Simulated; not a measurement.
H on the 1x1 (111) surface of fcc Au (the real clean face reconstructs), one in a 2x2 cell: adsorption energies (eV for each) against ½ H2(g) (plane waves, PAW). Structures relaxed with PBE; the other functionals are single points on them, with slab and gas at the same level. No dispersion, zero-point or thermal terms. Rows are starts at which the adsorbate stayed; left out, since it moved away, changed or didn't bind there, or the run didn't converge: bridge Au-Au (span 2.9 Å).

Slab: 17 atoms, 7.2 Å thick at the start under the adsorbate (thin: gaps and levels are the slab's own); k 6x6x1, smearing 0.1 eV, dipole-corrected; 8 atoms held, the rest relaxed; each run with such symmetry as its start has; no spin, no spin-orbit, no U, no dispersion correction.

| site | PBE | RPBE | r2SCAN |
|---|---|---|---|
| top Au | 0.37 | … | 0.33 |
| hollow Au-Au-Au over Au at depth 2.4 Å | 0.21 | … | 0.21 |
| hollow Au-Au-Au over Au at depth 4.8 Å | 0.17 | … | 0.15 |

### Question
Complete the blanks.

### Answer

- top Au, RPBE: 0.50
- hollow Au-Au-Au over Au at depth 2.4 Å, RPBE: 0.38
- hollow Au-Au-Au over Au at depth 4.8 Å, RPBE: 0.34

RPBE moves the energies by 0.16 eV on average against PBE and puts 'hollow Au-Au-Au over Au at depth 4.8 Å' lowest, as PBE does. r2SCAN moves the energies by -0.02 eV on average against PBE and puts 'hollow Au-Au-Au over Au at depth 4.8 Å' lowest, as PBE does.

The program is a first-principles code.
